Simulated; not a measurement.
The reference is LiF in the rock salt structure (space group Fm-3m, No. 225; a = 4.068 Å). Axes: x, y, z lie along the cube axes.

Computed with PBE, PAW, 420 eV (spin-orbit coupling left out).

Before the change:

The band gap is 8.83 eV.

Now apply this change: biaxial strain +2.50 %, plane normal [111], relaxed out of plane (Cartesian); in-plane vectors clamped, the third vector and the atoms free.

What happens to the valence-band top at Γ, energy relative to the base and band gap?

The valence-band top at Γ (three highest levels, from the VBM) is 0.00, -0.16, -0.16 eV; the energy rises by 5.1 meV/atom; the band gap falls by 0.45 eV (8.83 eV → 8.38 eV).

Gaps are Kohn–Sham eigenvalue differences; semilocal functionals usually give less than the measured gap. No phonon test of stability was made.
